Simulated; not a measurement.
## VPbO3 under a change: O → Te

Consider VPbO₃ in the cubic perovskite structure (space group Pm-3m, No. 221; a = 3.845 Å; a cell from a computed database, its experimental status unchecked).

The change: every O is replaced by Te, then cell and atoms are relaxed.

Method: PBEsol (PAW; 420 eV plane waves; spin-orbit coupling left out). Γ-centred 9×9×9 mesh, Fermi–Dirac width 0.05 eV, for the changed cell.

The volume per atom increases by 17.23 Å³, from 11.37 Å³ to 28.60 Å³ and the density decreases by 1.50 g/cm³ to 7.44 g/cm³. The space group stays Pm-3m (No. 221) and the band gap remains zero. The magnetic state goes from non-magnetic to ferromagnetic and the largest site moment goes from zero to 1.54 μB.

Final structure:

```xyz
5
Lattice="5.2294 0.0000 0.0000 0.0000 5.2294 0.0000 0.0000 0.0000 5.2294" Properties=species:S:1:pos:R:3 pbc="T T T"
V      2.6147     2.6147     2.6147
Pb     0.0000     0.0000     0.0000
Te     0.0000     2.6147     2.6147
Te     2.6147     0.0000     2.6147
Te     2.6147     2.6147     0.0000
```

Other magnetic orders, which the real material may have, were not ruled out. No phonon test of stability was made. As relaxed here, VPbTe3 is a hypothetical phase, not in the database extracts checked. Starting moments died away, wholly or in part, for the base; another magnetic solution may exist. No Hubbard U is applied, and correlation can decide whether such a compound is a metal. Spin-polarised in the final run: VPbTe3; the other runs are not. An odd electron count without spin: VPbO3. Many cubic perovskites are stable only at high temperature; tilts and polar distortions were not tested.
